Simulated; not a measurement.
Consider Si-vacancy pair (Si on one host Ag site, one Ag site vacant) in fcc Ag, neutral cell. The step: direct exchange of Si with the vacancy (Si-vacancy distance between ideal sites 2.93 Å throughout); the atom moves 2.89 Å along (0.00, 0.49, 0.49) of the unit cell; the moving atom starts with neighbours 3 Ag at 2.82, Ag at 2.82, Ag at 2.87, 3 Ag at 2.93, 3 Ag at 2.94 Å and ends with 3 Ag at 2.82, Ag at 2.82, Ag at 2.87, 3 Ag at 2.93, 3 Ag at 2.94 Å. DFT values are from the program (plane-wave PAW, 420 eV unless said) in a cell of 32 host sites, spin-restricted, static, with no finite-size correction. Forms of the defect that were not tried may lie lower. For the PBE band: the saddle point's order was not checked, and it lies on a symmetry element of the cell, where a band can be held.

```csv
Level,Forward barrier (eV),Cost of the band or of the saddle's single point
"CHGNet universal potential (has no charge state), its own band",0.44,-
"PBE, a 2×2×2 k-point mesh shifted by half a step, band relaxed",0.33,around 30 core-minutes (rough)
"PBE, a 4×4×4 k-point mesh shifted by half a step, same geometries",0.35,roughly 16 core-minutes
"r2SCAN at 500 eV, a 2×2×2 k-point mesh shifted by half a step, same geometries",…,roughly 4 core-minutes
```

Q: Fill in the missing entries.

A: 
- r2SCAN at 500 eV, a 2×2×2 k-point mesh shifted by half a step, same geometries, Forward barrier (eV): 0.27

The program is a code for electronic structure.
